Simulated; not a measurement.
We consider CrOCl (Pmmn, No. 59; start mp-22946), described by PBEsol (PAW).

Run with plane-wave cutoff 520 eV, 10×10×6 k mesh (along the axes of the cell as run), Fermi–Dirac smearing 0.01 eV, ferromagnetic order (both Cr moments parallel), scalar-relativistic PAW data made under PBE.

Cell (relaxed with PBE-D3(BJ)):

```yaml
crystal:
  lattice:
    - [3.18962, 0.00000, 0.00000]
    - [0.00000, 3.85777, 0.00000]
    - [0.00000, 0.00000, 7.78686]
  atoms:
    - { symbol: Cr, position: [0.00000, 0.00000, 0.10920] }
    - { symbol: Cr, position: [0.50000, 0.50000, 0.89080] }
    - { symbol: Cl, position: [0.00000, 0.50000, 0.67390] }
    - { symbol: Cl, position: [0.50000, 0.00000, 0.32610] }
    - { symbol: O, position: [0.50000, 0.00000, 0.94692] }
    - { symbol: O, position: [0.00000, 0.50000, 0.05308] }
```

Estimate the band gap, smallest direct gap on the k points sampled, direct gap at Γ and magnetic moment (largest site, within a sphere) that the calculation returns.


- band gap: 0.52 eV (indirect)
- smallest direct gap on the k points sampled: 0.67 eV
- direct gap at Γ: 0.86 eV
- magnetic moment (largest site, within a sphere): 2.40 μB

Note: the magnetic order was assumed, not searched for or taken from measurement; cell and atoms aren't relaxed at this level (largest force 0.27 eV/Å, pressure -2.6 GPa); the layer spacing is that of the PBE-D3(BJ) cell.

Moments are spin moments.

Computed values are for the static lattice.

A start named mp-… is a Materials Project structure, which can be a computed phase never made.
